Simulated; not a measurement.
Consider a periodic stack without vacuum, rock-salt TaN (1 1 0) on monoclinic HfO2 (0 1 0), one Al atom per cell at each of the two interfaces (film strained to the substrate, faces as cut): substrate slab Hf24O44, film N24Ta24Al2, surface cells [[0, -1], [2, -1]] and [[1, 1], [0, 4]], film strained by -1.1 and -0.2 %, faces O/O and NTa/NTa as cut (like faces can put a slab off its formula). Its start:

```xyz
118
Lattice="5.3525 0.0000 -0.0045 7.0850 10.1766 0.0326 2.2769 0.5382 29.0753" Properties=species:S:1:pos:R:3 pbc="T T T"
Hf     4.3751     3.8223     1.7856
Hf    10.5634     8.9262     1.8155
Hf     1.9240     1.3999     1.3533
Hf     8.1493     6.4642     1.4232
Hf     4.4235     1.4581     4.3953
Hf     5.2912     6.5323     4.4240
Hf     6.9812     3.7262     3.9787
Hf     7.8454     8.8224     3.9984
O      5.1983     4.7814     3.4154
O     11.4265     9.8927     3.3851
O      0.8299     0.4223     5.0324
O      7.0585     5.5137     5.0447
O      3.4759     0.3920     0.7231
O      4.4414     5.5741     0.9108
O      7.8511     4.7843     2.4630
O      8.7340     9.8890     2.4894
O      5.8173     2.3956     2.7551
O      6.6715     7.4816     2.7736
O      3.1138     2.3426     2.9376
O      9.3235     7.4497     2.9768
Hf     4.3271     3.7337     7.0073
Hf    10.5452     8.8259     7.0169
Hf     1.7490     1.4439     6.5645
Hf     7.9692     6.5333     6.5824
Hf     4.4314     1.4295     9.5841
Hf     5.2971     6.5157     9.6019
Hf     7.0085     3.7193     9.1591
Hf     7.8743     8.8107     9.1784
O      5.2637     4.7692     8.5159
O     11.4871     9.8612     8.5212
O      6.1714     0.3779    10.2476
O      7.0392     5.4639    10.2652
O      3.4885     0.4024     5.8898
O      4.3631     5.4975     5.9328
O      7.9372     4.7763     7.6607
O      8.8064     9.8674     7.6797
O      5.6447     2.8503     5.5209
O      6.5063     7.9451     5.5319
O      5.7840     2.3188     8.0375
O      6.6487     7.4068     8.0544
O      3.1078     2.3192     8.1206
O      9.3273     7.4111     8.1372
O      2.9699     2.8625     5.4461
O      9.1828     7.9531     5.4663
Hf     4.3299     3.6821    12.1936
Hf    10.5404     8.7728    12.1899
Hf     1.7647     1.4143    11.7477
Hf     7.9876     6.4856    11.7649
Hf     4.6266     1.3084    14.7702
Hf    10.8732     6.3897    14.7542
Hf     7.0893     3.7367    14.3954
Hf     7.9275     8.8450    14.3772
O      5.2324     4.7306    13.6934
O     11.4504     9.8087    13.6862
O      6.2000     0.3088    15.3750
O      7.0953     5.4302    15.3957
O      3.5149     0.3845    11.1006
O      9.7422     5.4720    11.1273
O      7.9120     4.7379    12.8010
O      8.7771     9.8325    12.8048
O      5.6568     2.8327    10.7154
O      6.5222     7.9207    10.7322
O      5.8334     2.2932    13.2136
O      6.6778     7.3604    13.2244
O      3.1825     2.3305    13.4016
O      9.3817     7.4222    13.4066
O      2.9781     2.8255    10.6467
O      9.1919     7.9073    10.6592
N      5.7184     5.3893    18.7062
N      7.5364     7.9610    18.6830
N      9.3206    10.5492    18.7166
N      3.9267     2.8268    18.7402
N      6.5209     2.8994    20.2697
N      8.3295     5.4662    20.2341
N     10.1259     8.0492    20.2265
N     11.8263    10.4958    20.2920
N      4.1095     2.7816    21.8716
N      5.8466     5.3152    21.8086
N      7.6408     7.8701    21.7974
N      9.3834    10.3267    21.9003
N     11.9015    10.4957    23.4475
N      6.5491     2.8383    23.3502
N      8.3696     5.4804    23.3535
N     10.0981     7.9366    23.4513
N      9.4161    10.3440    25.0133
N      4.1505     2.7251    24.9699
N      5.9165     5.2861    24.9537
N      7.6408     7.7781    25.0013
N     10.2195     7.8447    26.5410
N     12.0482    10.4170    26.5639
N      6.7538     2.7996    26.5130
N      8.4285     5.2489    26.5344
Ta     4.7760     4.1963    20.1266
Ta     6.5548     6.7391    20.1073
Ta     8.3129     9.2811    20.1157
Ta     2.9820     1.6281    20.3772
Ta     7.4741     4.1203    18.8383
Ta     9.3186     6.6972    18.7977
Ta    11.1345     9.2029    18.7587
Ta     5.7463     1.5552    18.8118
Ta     3.0244     1.5961    23.4053
Ta     4.7980     4.1752    23.4005
Ta     6.5552     6.7087    23.3477
Ta     8.3105     9.1948    23.4245
Ta     5.8593     1.4461    21.8144
Ta     7.6408     4.0390    21.8324
Ta     9.4308     6.6183    21.8056
Ta    11.1857     9.0880    21.9105
Ta     8.4528     9.1276    26.4493
Ta     3.2154     1.4919    26.4206
Ta     4.9310     4.0765    26.4208
Ta     6.6277     6.6161    26.4406
Ta    11.2066     9.0836    25.1349
Ta     5.8917     1.4448    25.1069
Ta     7.6784     3.9841    24.8573
Ta     9.4357     6.5155    25.1298
Al     3.0590     1.6511    17.4473
Al     7.6683     3.9525    27.7937
```

The start was prepared with a machine-learned potential, and the result is one local minimum, with the in-plane cell held and forces under 0.04 eV/Å; the film can end far from its bulk form.

Level of theory: PBE (plane waves to 420 eV, PAW). No spin–orbit coupling; the runs are not spin-polarised; PBE gaps are too small against experiment. Its k-point mesh 6×3×1, Fermi–Dirac width 0.05 eV.

Predict the relaxed interface.

The interface area is 54.5 Å². The period comes out as 26.19 Å, the gaps between the outermost planes at the two interfaces comes out as 0.52 and 0.52 Å and the Hf–Ta contacts across the interfaces within 1.22 times the sum of covalent radii is 23, mean 3.46 Å. The Al–Hf contacts across the interfaces within 1.22 times the sum of covalent radii comes out as 7, mean 3.16 Å and the Hf–N contacts across the interfaces within 1.22 times the sum of covalent radii is 4, mean 2.18 Å. The O–Ta contacts across the interfaces within 1.22 times the sum of covalent radii is 4, mean 2.22 Å.
